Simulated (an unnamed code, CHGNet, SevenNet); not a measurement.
## How the equilibrium lattice constant a of cubic perovskite CsPbF₃ moves with the method

No measured value is used here.

```tsv
level (code)	value (Å)
CHGNet 0.3.0	4.912
SevenNet-l3i5	4.900
LDA (unnamed code)	4.729
PBE (unnamed code)	4.906
PBE+SOC (unnamed code)	…
PBEsol (unnamed code)	…
PBEsol+SOC (unnamed code)	4.810
PBE-D3(BJ) (unnamed code)	…
PBE-D4 (unnamed code)	…
rVV10 (unnamed code)	4.855
HSE06 (unnamed code)	4.867
PBE0 (unnamed code)	4.865
```

Task: Fill in the missing entries.

Result: 
- PBE+SOC (unnamed code), value (Å): 4.903
- PBEsol (unnamed code), value (Å): 4.815
- PBE-D3(BJ) (unnamed code), value (Å): 4.872
- PBE-D4 (unnamed code), value (Å): 4.878

Density-functional levels without +SOC have no spin–orbit coupling. Cutoffs and k meshes differ between the levels. The unnamed code's density-functional and Hartree–Fock values are scalar-relativistic unless marked +SOC, with PAW data made under PBE.

Machine-learned potentials (CHGNet 0.3.0, SevenNet-l3i5) are trained on DFT data: a solid inside that data is no test of them.
